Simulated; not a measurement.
SnO$_{2}$ (P4_2/mnm): ε∞ = 4.543, static ε₀ = 12.02, effective LO energy 64.8 meV, electron mass 0.190 mₑ (band masses from PBEsol with spin-orbit coupling, rigid bands run with cell and atoms relaxed with PBEsol; dielectric constants and zone-centre modes from LDA on its own relaxed cell).

Question: Work out the Fröhlich coupling α = (1/ε∞ − 1/ε₀) √(m Ry/ħω_LO) and what it means for transport at 300 K.

Answer: 1/ε∞ − 1/ε₀ = 0.137 and √(m × 13.606 eV/ħω) = 6.32, so α = 0.866; in weak coupling the polaron mass is about m(1 + α/6). By the iterated Boltzmann equation for weak coupling, the polar-phonon-limited mobility is 600 cm²/(V·s) at 300 K (2500 at 200 K, 280 at 400 K).

Model: isotropic Fröhlich coupling of one parabolic band to one effective longitudinal optical (LO) phonon, from the dielectric constants and phonon modes at the zone centre, chosen so that α equals the sum over the polar modes. Acoustic, nonpolar, intervalley and impurity scattering are left out, and they lower the mobility further; with several valleys or bands the averaged mass is a rough stand-in. Semilocal functionals tend to overestimate ε∞, which makes α low and the mobility high.
